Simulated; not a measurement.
Consider the formation energy of Ga2PN (P3m1) from the elements. Reaction: P (black phosphorus) + 2 Ga (Cmce) + 1/2 N2 (gas) → Ga2PN (P3m1). A negative value means that the right-hand side lies lower. The value is per atom of the solid.

Ga2PN (P3m1), 4 atoms in the cell; this is a structure built by hand that this text hasn't matched to a measured one, k-point mesh 12×12×6 on the run's own vectors.
```xyz
4
Lattice="3.5157 0.0000 0.0000 -1.7578 3.0447 0.0000 0.0000 0.0000 5.8563" Properties=species:S:1:pos:R:3 pbc="T T T"
Ga     0.0000     0.0000     2.7360
Ga     1.7578     1.0149     6.0839
P      0.0000     0.0000     5.0928
N      1.7578     1.0149     2.1921
```

P (black phosphorus, Cmce), 4 atoms in the cell, k-point mesh 10×8×10 on the run's own vectors. Conventional cell: a = 3.3227 Å, b = 10.1944 Å, c = 4.1607 Å, α = 90.00°, β = 90.00°, γ = 90.00°.

Ga (Cmce), 4 atoms in the cell, k-point mesh 16×16×14 on the run's own vectors. Conventional cell: a = 4.5119 Å, b = 7.6295 Å, c = 4.5072 Å, α = 90.00°, β = 90.00°, γ = 90.00°.

An isolated N2 molecule (singlet) in a box of 11 × 11 × 13 Å.

Computed with an electronic-structure code (plane waves, PAW), the program's default PAW set, cutoff 420 eV, 500 eV for r2SCAN. The structures are at rest with PBE+D3(BJ); other levels are single points on them. Neutral cells; Fermi-Dirac smearing of at most 0.10 eV in the solids, energies taken to zero width. The lattices are those relaxed with PBE+D3(BJ), so at other levels the solids can be strained, which adds to the spread. A dispersion term (D3(BJ), or D4 for r2SCAN) was computed beside these levels and is taken off wherever the name lacks it. No zero-point or thermal terms.

Question: Estimate the value that PBE+D3(BJ) returns for this input.

Answer: -0.21 eV/atom, for P (black phosphorus) + 2 Ga (Cmce) + 1/2 N2 (gas) → Ga2PN (P3m1).

Question: List the value at the remaining levels and say how far they part.

Answer: 
```csv
Level,value (eV/atom),less PBE+D3(BJ)
PBE,-0.18,0.03
r2SCAN,-0.30,-0.09
```

The levels shown span 0.12 eV/atom, from r2SCAN (-0.30) to PBE (-0.18).

The program is an electronic-structure code.
